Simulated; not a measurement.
# Pressure series in KF

Start from KF in the rock salt structure (space group Fm-3m, No. 225).

```xyz
2
Lattice="0.0000 2.7104 2.7104 2.7104 0.0000 2.7104 2.7104 2.7104 0.0000" Properties=species:S:1:pos:R:3 pbc="T T T"
K      0.0000     0.0000     0.0000
F      2.7104     2.7104     2.7104
```

Cell and atoms are relaxed at each pressure.

The values are results of PBE/PAW, no spin-orbit coupling, not measurements.

```
change             electron mass  volume per atom  band gap
----------------  --------------  ---------------  --------
base              0.55 mₑ (at Γ)         19.91 Å³   5.96 eV
pressure −2 GPa   0.56 mₑ (at Γ)         21.65 Å³   5.56 eV
pressure −1 GPa   0.56 mₑ (at Γ)         20.68 Å³   5.78 eV
pressure 0.3 GPa  0.55 mₑ (at Γ)                …   6.01 eV
pressure 0.7 GPa  0.55 mₑ (at Γ)         19.46 Å³   6.08 eV
pressure 1.5 GPa  0.54 mₑ (at Γ)         19.01 Å³   6.20 eV
pressure 3 GPa    0.54 mₑ (at Γ)         18.30 Å³   6.40 eV
pressure 5 GPa    0.53 mₑ (at Γ)                …   6.65 eV
pressure 7.5 GPa  0.53 mₑ (at Γ)         16.78 Å³   6.91 eV
pressure 10 GPa   0.53 mₑ (at Γ)         16.17 Å³   7.14 eV
```

Some entries are withheld; estimate them.


- pressure 0.3 GPa, volume per atom: 19.71 Å³
- pressure 5 GPa, volume per atom: 17.54 Å³

Load acts through the strain it causes; cell and atoms are relaxed under it. Masses are band curvatures over ±0.01 Å⁻¹ around the edge. Stability against distortions was not tested. No other phases were tried under pressure.
